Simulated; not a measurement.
Substrate model: C(111) 1x1 surface, 12 top atoms, 3 bilayers, bottom bilayer H-capped and fixed, every top atom capped by H; cell 7.5 x 8.7 Å; two neighbouring H replaced by OH; about 5 Å thick over the host's atoms, 36 atoms held. Level of theory: PBE-D3(BJ) (plane waves to 420 eV, PAW). k mesh 2 x 1 x 1. The slab states were run without spin polarisation. No Hubbard U. Results hold for this slab, coverage and mesh. No zero-point or entropy terms are included. Each state was relaxed from one prepared geometry.

One DMZ a cell is brought to C(111):H with two OH. Relaxed result near the molecule:

```
atom    x (Å)  y (Å)   z (Å)
------  -----  -----  ------
H(29)   7.529  4.378   7.815
H(30)   1.258  6.535   7.813
H(45)   2.519  8.703   7.814
H(46)   3.801  2.161   7.819
H(61)   3.776  6.543   7.810
H(76)   5.028  8.706   7.815
H(77)   6.236  2.176   7.815
H(92)   5.038  4.354   7.806
O(94)   2.577  4.430   8.179
H(95)   2.066  3.647   8.494
H(97)   7.949  1.982   8.512
Zn(a0)  4.096  5.279  10.250
C(a1)   5.294  3.749  10.349
H(a2)   4.882  2.882   9.814
H(a3)   6.274  3.990   9.908
H(a4)   5.467  3.454  11.393
C(a5)   3.062  6.906  10.456
H(a6)   3.577  7.780  10.029
H(a7)   2.094  6.805   9.946
H(a8)   2.872  7.125  11.516
```

**Question.** What is the adsorption energy against the free DMZ and the slab before, and how much of it is dispersion?

**Answer.** -0.50 eV (negative: bound); the D3 term gives -0.47 eV of it. Its closest contacts to the rest of the cell: H(a7)...H(30) 2.31 Å, H(a2)...H(46) 2.38 Å, H(a3)...H(92) 2.47 Å.

Here DMZ is dimethylzinc.
